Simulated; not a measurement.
Candidates (primitive cells; geometry: cell and atoms relaxed with PBEsol):
A. Ca3PN (Pm-3m), a = b = c = 4.663 Å, α = β = γ = 90.00°
B. CsCdCl$_{3}$ (Pm-3m), a = 5.203 Å, b = 5.203 Å, c = 5.203 Å, α = 90.00°, β = 90.00°, γ = 90.00°
C. BaZrO3 (Pm-3m), a = 4.1807 Å, b = 4.1807 Å, c = 4.1807 Å, α = 90.00°, β = 90.00°, γ = 90.00°

**Question.** Put the candidates in order of electron conductivity mass, highest first, for PBEsol, rigid bands.

**Answer.** C (0.53 mₑ), A (0.37 mₑ), B (0.25 mₑ)

Masses are for dilute carriers at 300 K, harmonic means over directions unless an axis is named. Spin-orbit coupling is left out.

Formula and space group known from diffraction (Crystallography Open Database), not checked to be the room-temperature form: Ca3PN (Pm-3m), CsCdCl3 (Pm-3m).
